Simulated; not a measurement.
Terminations of the (100) face of antifluorite Mg2Si against the chemical potential of Si. Δμ(Si) runs from -0.48 eV (Mg-rich) to 0 (Si-rich), a span set by the bulk's formation energy; reservoirs: hcp Mg, silicon. Values are surface energies in J/m², without vibrational terms. Labels give the top and bottom planes; other terminations than these are not in the comparison. The slabs were relaxed in 1×1 surface cells, so reconstructions that need a larger cell, such as pairing of surface Si atoms, are left out.

Method: PBE (plane waves to 420 eV, PAW).

| Δμ(Si) (eV) | Si / Si (excess 1 Si) | 2 Mg / 2 Mg (excess 2 Mg) |
|---|---|---|
| -0.48 | 2.02 | 0.98 |
| -0.38 | 1.98 | 1.02 |
| -0.29 | 1.94 | 1.06 |
| -0.19 | 1.90 | 1.10 |
| -0.10 | 1.87 | 1.13 |
| 0.00 | 1.83 | 1.17 |
